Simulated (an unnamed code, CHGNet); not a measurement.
For SrBrF (P4/nmm, No. 129; start mp-23024), the machine-learned potential CHGNet 0.3.0 (trained on PBE and PBE+U data) gives:

- lattice constant a = 4.194 Å
- lattice parameter c = 7.898 Å

Task: What does PBEsol in the unnamed code (PAW) give for the same quantities?

Result: 
- lattice constant a: 4.176 Å (decreases by 0.4 %)
- lattice parameter c: 7.302 Å (decreases by 7.5 %)

Changes are worked out from the printed values.

Unless a cell is named, each level is at its own relaxed cell (CHGNet 0.3.0 23.16, PBEsol 21.22 Å³/atom).

Caveats: the relaxation could not lower the start's symmetry, so the cell can be a saddle point above a distorted one (CHGNet 0.3.0, PBEsol). The unnamed code's density-functional and Hartree–Fock values are scalar-relativistic unless marked +SOC, with PAW data made under PBE.

A start named mp-… is a Materials Project structure, which can be a computed phase never made.

The unnamed code is an electronic-structure program.
